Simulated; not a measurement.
A periodic model of alpha quartz, Si interstitial: The frame is taken from a snapshot of dynamics held at 1100 K (mean kinetic temperature of the stretch 1124 K), run with the CHGNet potential and a short-range wall. The name is that of the starting crystal, which the dynamics can distort; the cell is held at a set size, which can lie a per cent or two off the relaxed lattice, and any defect was built in by hand and is neutral. The stretch lasted under a few ps.

```
CELL_PARAMETERS angstrom
     10.01108     0.00000     0.00000
      0.00000     8.66985     0.00000
      0.00000     0.00000    10.98482
ATOMIC_POSITIONS crystal
  Si 0.37884 0.28075 0.16865
  Si 0.15544 0.28776 0.97610
  Si 0.25188 0.01482 0.30789
  O  0.03751 0.28035 0.10047
  O  0.04997 0.40278 0.45069
  O  0.33796 0.11421 0.21998
  O  0.28635 0.30712 0.04640
  O  0.16766 0.10497 0.41480
  O  0.38023 0.39922 0.27746
  Si 0.11254 0.72807 0.16723
  Si 0.37404 0.72881 0.00111
  Si 0.50890 0.49299 0.35763
  O  0.22859 0.70280 0.06258
  O  0.36903 0.92275 0.39403
  O  0.11641 0.59998 0.28733
  O  0.96469 0.71886 0.11956
  O  0.42078 0.62162 0.43213
  O  0.13499 0.90574 0.21894
  Si 0.39095 0.24092 0.66350
  Si 0.13882 0.25176 0.50551
  Si 0.25052 0.99159 0.83488
  O  0.03717 0.14779 0.59034
  O  0.10881 0.41225 0.87506
  O  0.37125 0.08135 0.76471
  O  0.27868 0.27587 0.56557
  O  0.16773 0.12010 0.91147
  O  0.38923 0.38547 0.74987
  Si 0.10202 0.78296 0.64977
  Si 0.36479 0.78052 0.49913
  Si 0.49546 0.49927 0.81275
  O  0.21410 0.73823 0.54886
  O  0.33018 0.88128 0.92815
  O  0.07017 0.62454 0.72688
  O  0.96291 0.82812 0.59666
  O  0.41150 0.58789 0.90983
  O  0.13290 0.91619 0.74642
  Si 0.87846 0.28477 0.16551
  Si 0.64324 0.25570 0.99847
  Si 0.74838 0.00881 0.29973
  O  0.54428 0.28154 0.11857
  O  0.57663 0.39360 0.45105
  O  0.86179 0.10162 0.21077
  O  0.79022 0.31567 0.05052
  O  0.65379 0.12735 0.37163
  O  0.89313 0.41268 0.26384
  Si 0.60355 0.72191 0.17051
  Si 0.84767 0.70598 0.01692
  Si 0.98931 0.51874 0.35624
  O  0.70673 0.65676 0.07292
  O  0.84121 0.91440 0.38616
  O  0.60173 0.58120 0.26733
  O  0.45854 0.75030 0.11607
  O  0.91076 0.64640 0.42474
  O  0.64407 0.87207 0.24068
  Si 0.90265 0.20140 0.66206
  Si 0.64304 0.22878 0.49543
  Si 0.74483 0.98542 0.83846
  O  0.53226 0.17353 0.59125
  O  0.60251 0.36758 0.89825
  O  0.85720 0.08875 0.77164
  O  0.78790 0.26630 0.56515
  O  0.65517 0.08194 0.93647
  O  0.91564 0.38566 0.72663
  Si 0.58517 0.78268 0.65621
  Si 0.85026 0.79414 0.49896
  Si 0.98532 0.51721 0.80940
  O  0.71404 0.75048 0.57132
  O  0.82069 0.86504 0.93986
  O  0.56359 0.60873 0.70129
  O  0.44296 0.85578 0.61239
  O  0.90815 0.59604 0.92166
  O  0.64214 0.89736 0.75173
  Si 0.02839 0.03734 0.05346
```

These are PBE, scalar-relativistic without spin-orbit coupling (plane waves to 420 eV, PAW) values and carry that method's errors. Sampling: a 2×2×2 Γ-centred mesh; Fermi-Dirac width 0.01 eV; collinear spin, started from moments on atoms next to the defect (it ended at a net 1.3 μB; no other start was tried, so the spin state can be metastable).

Task: What static pressure (without the ions' kinetic part) does the frame have on this sampling and cutoff?

Result: 4.48 GPa

Task: Which atoms bear the largest forces, and how large is the r.m.s. force component?

Result: O59 (7.54 eV/Å along [-0.35, 0.65, -0.68]), Si12 (6.24 eV/Å along [-0.88, 0.32, -0.36]), Si19 (5.33 eV/Å along [0.37, -0.92, 0.15]), O5 (4.87 eV/Å along [0.53, -0.68, 0.50]), O41 (4.60 eV/Å along [0.59, -0.59, 0.54]), Si11 (4.52 eV/Å along [-0.90, -0.04, -0.43]), Si2 (4.48 eV/Å along [-0.94, 0.34, -0.07]), O7 (4.26 eV/Å along [0.81, 0.31, 0.50]). The r.m.s. component is 1.68 eV/Å.
